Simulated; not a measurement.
Functionals compared on a constructed model of the (111) surface of fcc Ag, a pseudomorphic layer of Cr in the host's stacking (bottom of the slab: a bare face, its two planes held), in the program (plane waves, PAW). The structure was relaxed with PBE; the other rows are single points on it. Cutoff 420 eV.

Model: 7-atom slab, 14.4 Å thick at the start with caps and adatoms, 15x15x1 mesh, Fermi-Dirac 0.1 eV, dipole correction, 2 atoms held, the rest relaxed; symmetry of the start imposed; spin-polarised, ending with about 4.3 μB a cell; orders that need a larger cell were not tried, no spin-orbit, no U. In PBE it is, or lies within 0.01 eV a 1x1 cell of, the lowest of the 2 structures of its composition computed so far; subsurface sites and larger cells were not tried. These notes are the PBE run's.

| functional | work function of the top face (eV) | magnetic moment of the cell (μB) | rough cost of the single point |
|---|---|---|---|
| PBE | 4.09 | 4.29 | – |
| RPBE | (withheld) | 4.38 | around 70 core-seconds (rough) |

**Question.** Some entries are withheld; supply them.

**Answer.** 
- RPBE, work function of the top face (eV): 3.95

The program is a code for electronic structure.
